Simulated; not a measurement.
S on the 1x1 (111) surface of fcc Ni, ferromagnetic, one in a 1x1 cell, started at the site 'bridge Ni-Ni (span 2.5 Å)'

Computed with PBE (plane waves to 420 eV, PAW).

Model: 5-atom slab, 6.0 Å thick at the start under the adsorbate (thin: gaps and levels are the slab's own), 14x14x1 mesh, Fermi-Dirac 0.1 eV, dipole correction, 2 atoms held, the rest relaxed; start symmetry kept, larger cells not searched; spin-polarised, no spin-orbit, no U, no dispersion correction. At the end it is bonded to 3 Ni. In PBE it is, or lies within 0.03 eV of, the lowest of the starts that converged.

| Property | Value |
|---|---|
| adsorption energy against ⅛ S8(g) | 0.20 eV |
| work function of the top face | 4.10 eV |
| change of the work function | -0.97 eV |
| change of the step from the bottom to the top vacuum level, against the clean slab | -0.96 eV |
| energy released by relaxation | 0.12 eV |
| height of the binding atom over the mean of the host atoms within 0.3 Å of the top one | 1.778 Å |
| magnetic moment of the cell | 2.09 μB |
| distance from the binding atom to the nearest host atom in each of the top three Ni layers | Ni at 2.29 Å, Ni at 4.12 Å, Ni at 5.89 Å |
| largest move of a host atom | 0.08 Å |
| note | the adsorbate left its starting site by 0.7 Å |
| cost | about 11 core-minutes (a rough figure) |

A negative adsorption energy means that the adsorbate is more stable on the surface than in its reference.
